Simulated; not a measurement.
## Sn, response to strain

Take Sn in the diamond structure (space group Fd-3m, No. 227; a = 6.6562 Å; relaxed with 0.1 eV smearing) as the base. Axes: x, y, z lie along the cube axes.

Strains are applied to the cell and any free atomic positions relax; under biaxial strain the out-of-plane vector relaxes too.

Method: Kohn–Sham DFT with the PBE functional, run with PAW and 420 eV plane waves, no spin-orbit coupling.

Notes on the quantities. energy relative to the base: free energy F; pressure: mean of the normal stresses, compression positive.

```csv
case,energy relative to the base,pressure,shortest interatomic distance
base,0 meV/atom,0.0 GPa,2.882 Å
"biaxial strain −2.50 %, plane normal [111], relaxed out of plane",+12 meV/atom,1.4 GPa,2.841 Å
"biaxial strain −2.08 %, plane normal [111], relaxed out of plane",+8.1 meV/atom,1.2 GPa,2.847 Å
"biaxial strain −1.67 %, plane normal [111], relaxed out of plane",+5.2 meV/atom,0.9 GPa,2.854 Å
"biaxial strain −1.25 %, plane normal [111], relaxed out of plane",+2.9 meV/atom,0.7 GPa,2.861 Å
"biaxial strain −0.83 %, plane normal [111], relaxed out of plane",+1.2 meV/atom,0.4 GPa,2.868 Å
"biaxial strain +0.42 %, plane normal [111], relaxed out of plane",+0.3 meV/atom,-0.2 GPa,2.884 Å
"biaxial strain +0.83 %, plane normal [111], relaxed out of plane",+1.2 meV/atom,-0.4 GPa,2.886 Å
"biaxial strain +1.25 %, plane normal [111], relaxed out of plane",…,…,…
"biaxial strain +2.50 %, plane normal [111], relaxed out of plane",+10 meV/atom,-1.2 GPa,2.891 Å
```

Q: Fill in the withheld entries from the trend.

A: 
- biaxial strain +1.25 %, plane normal [111], relaxed out of plane, energy relative to the base: +2.7 meV/atom
- biaxial strain +1.25 %, plane normal [111], relaxed out of plane, pressure: -0.6 GPa
- biaxial strain +1.25 %, plane normal [111], relaxed out of plane, shortest interatomic distance: 2.887 Å

Whether these cells are dynamically stable was not tested.
